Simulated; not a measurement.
A computed series for LiH: response to strain

The reference is LiH in the rock salt structure (space group Fm-3m, No. 225; a = 4.007 Å). Axes: x, y, z lie along the cube axes.

Strains are applied to the cell and any free atomic positions relax; under stress the whole cell relaxes.

Method: PBE (PAW; 420 eV plane waves; no spin-orbit coupling).

Candidates:
(a) isotropic strain +3.85 %
(b) uniaxial stress, 5 GPa compression along x
(c) strain tensor (xx, yy, zz, yz, xz, xy) = (+0.40, +0.56, −0.01, +0.59, +0.70, +1.82) %
(d) strain tensor (xx, yy, zz, yz, xz, xy) = (+1.62, −0.14, +0.94, −1.84, −0.19, −0.78) %

Notes on the quantities. energy relative to the base: free energy F.

### Question
Order them by energy relative to the base, lowest first.

### Answer
(c) strain tensor (xx, yy, zz, yz, xz, xy) = (+0.40, +0.56, −0.01, +0.59, +0.70, +1.82) % (+2.1 meV/atom), (d) strain tensor (xx, yy, zz, yz, xz, xy) = (+1.62, −0.14, +0.94, −1.84, −0.19, −0.78) % (+2.7 meV/atom), (b) uniaxial stress, 5 GPa compression along x (+6.0 meV/atom), (a) isotropic strain +3.85 % (+11 meV/atom)

Stability under load was not tested beyond the relaxation.
